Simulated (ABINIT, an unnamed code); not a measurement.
An unnamed-code input for a self-consistent single point of Ag3As (P6_3/mmc, 8 atoms in the cell) (DFT, LDA (PW92), plane waves, PAW files made with PBE):

Unnamed-code input:
```yaml
crystal:
  lattice:
    - [5.940040, 0.000000, 0.000000]
    - [-2.970020, 5.144226, 0.000000]
    - [0.000000, 0.000000, 4.800410]
  atoms:
    - { symbol: Ag, position_ang: [1.484461, 0.857054, 3.600308] }
    - { symbol: Ag, position_ang: [1.485559, 4.287172, 1.200103] }
    - { symbol: Ag, position_ang: [0.000000, 1.714108, 1.200103] }
    - { symbol: Ag, position_ang: [2.970020, 3.430118, 3.600308] }
    - { symbol: Ag, position_ang: [4.455579, 0.857054, 3.600308] }
    - { symbol: Ag, position_ang: [-1.485559, 4.287172, 1.200103] }
    - { symbol: As, position_ang: [2.970023, 1.714740, 1.200103] }
    - { symbol: As, position_ang: [-0.000003, 3.429486, 3.600308] }
kpoints:
  mp_grid: { grid: [4, 4, 4] }
hamiltonian:
  xc: lda
  pseudopotentials: { paw: { folder: ./paw }, kind: paw }
scf:
  occupations: { method: fermi_dirac, width: 0.1 }
output:
  forces: true
  eigenvalues: true
  stress: true
```

### Question
Give the ABINIT input for the same structure, mesh, smearing and functional.

### Answer
This is the input that was run; spellings and numerical settings could be chosen otherwise.

```
# Ag3As, PseudoDojo nc-sr-04 LDA standard
pp_dirpath "./"
pseudos "Ag.upf, As.upf"
acell 3*1.0
rprim
        11.2250492717   -0.0000001166    0.0000000000
        -5.6125245349    9.7211778864    0.0000000000
         0.0000000000    0.0000000000    9.0714601859
natom 8
ntypat 2
znucl 47 33
typat 1 1 1 1 1 1 2 2
xcart
         2.8052240177    1.6195968029    6.8035951394
         2.8073007191    8.1015809669    2.2678650465
         0.0000000336    3.2391936641    2.2678650465
         5.6125247032    6.4819841057    6.8035951394
         8.4198252877    1.6195967446    6.8035951394
        -2.8073005508    8.1015810252    2.2678650465
         5.6125246695    3.2403925511    2.2678650465
         0.0000000673    6.4807852187    6.8035951394
ecut 43 Ha
ixc 7
occopt 3
tsmear 0.00367493
nband 89
kptopt 1
ngkpt 4 4 4
nshiftk 1
shiftk 0 0 0
nstep 100
tolvrs 1.0e-10
prtwf 0
prtden 0
enunit 1
```

Basis settings and potentials, where a program has them, do not carry over. This input uses DFT, LDA (PW92), plane waves, norm-conserving pseudopotentials (PseudoDojo nc-sr-04 LDA standard). LDA parametrisations can differ slightly between programs.

The starting cell comes from a database of computed structures (which also holds hypothetical and non-ambient phases and stackings), without a prior relaxation at this level.
